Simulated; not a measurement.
Start of a relaxation of TiSe2 on TaSe2 (TaSe2 trigonal-prismatic (1H); TiSe2 octahedral (1T); facing atoms over hollows or bridges; layers strained to one cell):

```
CELL_PARAMETERS angstrom
      3.43743     0.00000     0.00000
     -1.71871     2.97690     0.00000
      0.00000     0.00000    27.56000
ATOMIC_POSITIONS crystal
  Se 0.66667 0.33333 0.32656
  Ta 0.33333 0.66667 0.38752
  Se 0.66667 0.33333 0.44848
  Se 0.00000 0.00000 0.56096
  Ti 0.66667 0.33333 0.61720
  Se 0.33333 0.66667 0.67344
```

These are PBE+D3(BJ) (plane waves to 420 eV, PAW) values and carry that method's errors. Spin–orbit coupling is left out; the runs are not spin-polarised. Its k-point mesh 15×15×1, Fermi–Dirac width 0.05 eV. A dipole correction is on.

Held fixed: the whole cell; free forces relaxed under 0.012 eV/Å.

Task: What does it relax into, and how much energy is released?

Result: The energy falls by 0.016 eV, and the end has space group P3m1, which the start had and the run cannot lower; the largest move of an atom within the cell is 0.081 Å (Se4).

```
CELL_PARAMETERS angstrom
      3.43743     0.00000     0.00000
     -1.71871     2.97690     0.00000
      0.00000     0.00000    27.56000
ATOMIC_POSITIONS crystal
  Se 0.66667 0.33333 0.32832
  Ta 0.33333 0.66667 0.38952
  Se 0.66667 0.33333 0.45017
  Se 0.00000 0.00000 0.55802
  Ti 0.66667 0.33333 0.61534
  Se 0.33333 0.66667 0.67278
```
